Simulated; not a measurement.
Structure of amorphous Zn₂₄Sb₂₄ (periodic cell):

```
ZnSb
1.0
   10.30997     0.49536     0.40921
    0.49536    10.24031     0.58312
    0.40921     0.58312    10.18836
Zn Sb
24 24
Cartesian
  5.33446   3.24377   0.91023
 10.62751   9.58271   4.05678
  4.57013   9.58717   7.13889
  7.04195   9.32515   6.75566
  9.88764   6.93555   4.65157
  8.58203   8.56725   2.49016
 10.73946   8.04559   9.18336
  8.97590   6.38431   0.98766
  4.17172   2.39364   7.34530
  7.60972   4.38326   2.14362
  0.58246   1.15652   8.21756
  7.81993   3.98620   9.66926
  3.12054   3.10765   2.30284
  1.43864   4.77314   3.40057
  5.95438   5.81690   9.43554
  5.32721   1.02519   5.11770
  1.36085   5.27299   5.91466
  9.80102   1.52769   4.86136
  3.60194   8.31308   1.12379
  3.11025   3.66436   5.04024
  4.05739   5.68242   3.60950
  1.47789  10.05386   1.05939
  6.77406   4.64511   5.77747
  8.77005   9.61215  10.14992
  7.65684   0.55908   3.28811
  5.56501   3.24040   3.68615
  8.46752   6.58690   8.47181
  1.89845   0.82800   2.88064
 10.28010   3.85899   1.68164
  6.81320   2.61644   7.49236
  6.08756   8.61832   9.36418
  2.59540   9.11073   9.01165
  4.30577   5.24675   7.28258
  0.89196   7.07670   1.92316
  9.13470  10.71479   7.63043
  3.84890   7.53416   5.51612
  8.74375   1.37265   0.67433
  3.15416   2.44349   9.83847
 10.08761   4.09004   7.77133
  7.35130   7.17238   5.23124
  9.23787   4.09598   4.53595
  4.84636   9.42884   3.19208
  5.77445   1.14614  10.27057
  1.83515   5.18242   8.96283
  3.41462   5.47038   0.93510
  1.01443   7.94954   6.07652
  6.47450   6.85650   2.34636
  2.15636   1.27820   5.95016
```

All values below come from PBE-D3(BJ), scalar-relativistic without spin-orbit coupling (plane waves to 420 eV, PAW). Neutral PBE cell, which sets pressure and energy: sampling: a 2×2×2 Γ-centred mesh; Fermi-Dirac width 0.05 eV; no spin polarisation.

A CHGNet melt-quench gave the starting glass, which DFT then relaxed. The hot cell started wider than the set density and was brought back towards it in steps. It is the lowest in DFT energy of 3 quenches. It is a model cell: composition and starting density were chosen by hand, and all elements were melted together. The geometry includes D3(BJ) dispersion. Its density started from a set value of 5.86 and ended at 6.98 g/cm³, which is denser than crystalline ZnSb, so the cell may be overly compact and its gap may suffer from that. The simulated quench (nominally 53 K/ps over its main leg) is rapid and tends to freeze in more defects than a deposited or slowly cooled glass has. Values belong to this one cell and scatter from quench to quench. Volume and shape were free in the relaxation.

Q: Give the pressure and the spacing of the highest filled and lowest empty levels.

A: 
```yaml
Pressure on a 2×2×2 Γ-centred mesh: 7.1 kbar
Largest force and stress component on that mesh (the relaxation ran on one k-point at (1/4, 1/4, 1/4)): 0.52 eV/Å and 1.0 GPa
Gap on a 2×2×2 Γ-centred mesh (PBE): none (filled and empty levels overlap by about 0.05 eV)
```

Q: At PBE and the zone centre, how localised are the states just below and above the Fermi level (participation number: the atoms over which a state spreads)?

A: The highest filled state is spread over 29.6 atoms' worth, largest on Sb45, with weights by element (charge in smoothed Voronoi cells) Sb 0.65, Zn 0.35. The lowest empty state is spread over 34.9 atoms' worth, largest on Sb31, with weights by element (charge in smoothed Voronoi cells) Sb 0.66, Zn 0.34.

At the zone centre alone these two states lie 0.26 eV apart; over the 2×2×2 mesh the filled and empty levels overlap, and those at the Fermi energy are partly filled. A closed spacing in one fast-quenched cell at PBE doesn't show the material to be a metal.

Cut-offs for bonds: Zn-Zn 3.02 Å, Zn-Sb 3.12 Å, Sb-Sb 3.28 Å.
